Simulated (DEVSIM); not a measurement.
System: Au/ZrO2/p-Ge capacitor, at 300 K.

```csv
layer (left to right),material,thickness (nm),Na (cm⁻³)
1,ZrO2,18.0,-
2,Ge,380,2.5e18
```

Metal gate on the left, work function 5.1 eV. Fixed charge at the semiconductor interface -1.5e11 cm⁻² (in units of +e); interface traps 8.8e10 cm⁻² eV⁻¹, uniform in energy, neutral level at 0.5 of the gap above the valence band.

The device is made up for the run: typed textbook-type constants, with dimensions and the other settings drawn at random. Values at 300 K.

```tsv
parameter	ZrO2	Ge
gap (eV)	5.7	0.664
affinity (eV)	2.6	4
permittivity	25	16
Nc (cm⁻³)	-	1.04e19
Nv (cm⁻³)	-	6e18
```

Simulated with DEVSIM: 1D Poisson equation in equilibrium, Boltzmann statistics, complete ionisation; no quantum confinement or tunnelling. Metal contacts follow the ideal Schottky-Mott rule: no Fermi-level pinning, no interface dipoles.

Tabulate band edges, carrier densities and field at 1.2 V on the gate.

Energies count from the Fermi level of the right contact; mesh points crowd at the junctions.

| x (μm) | Ec (eV) | Ev (eV) | n (cm⁻³) | p (cm⁻³) | field (V/cm) |
|---|---|---|---|---|---|
| 0.000 | 1.300 | -4.400 | < 1e2 | < 1e2 | 250000 |
| 0.001004 | 1.326 | -4.374 | < 1e2 | < 1e2 | 250000 |
| 0.002882 | 1.373 | -4.327 | < 1e2 | < 1e2 | 250000 |
| 0.006047 | 1.454 | -4.246 | < 1e2 | < 1e2 | 250000 |
| 0.01249 | 1.618 | -4.082 | < 1e2 | < 1e2 | 250000 |
| 0.01543 | 1.693 | -4.007 | < 1e2 | < 1e2 | 250000 |
| 0.01710 | 1.736 | -3.964 | < 1e2 | < 1e2 | 250000 |
| 0.01836 | 0.372 | -0.292 | 5.8e12 | 7.5e13 | 370000 |
| 0.01973 | 0.420 | -0.244 | 9.0e11 | 4.9e14 | 330000 |
| 0.02252 | 0.502 | -0.162 | 3.8e10 | 1.1e16 | 250000 |
| 0.02762 | 0.596 | -0.068 | 1.0e9 | 4.3e17 | 120000 |
| 0.04274 | 0.641 | -0.023 | 1.8e8 | 2.5e18 | 1400 |
| 0.06596 | 0.641 | -0.023 | 1.7e8 | 2.5e18 | ≈ 0 |
| 0.1100 | 0.641 | -0.023 | 1.7e8 | 2.5e18 | ≈ 0 |
| 0.2321 | 0.641 | -0.023 | 1.7e8 | 2.5e18 | ≈ 0 |
| 0.3111 | 0.641 | -0.023 | 1.7e8 | 2.5e18 | ≈ 0 |
| 0.3543 | 0.641 | -0.023 | 1.7e8 | 2.5e18 | ≈ 0 |
| 0.3755 | 0.641 | -0.023 | 1.7e8 | 2.5e18 | ≈ 0 |
| 0.3893 | 0.641 | -0.023 | 1.7e8 | 2.5e18 | ≈ 0 |
| 0.3940 | 0.641 | -0.023 | 1.7e8 | 2.5e18 | ≈ 0 |
| 0.3964 | 0.641 | -0.023 | 1.7e8 | 2.5e18 | ≈ 0 |
| 0.3980 | 0.641 | -0.023 | 1.7e8 | 2.5e18 | ≈ 0 |
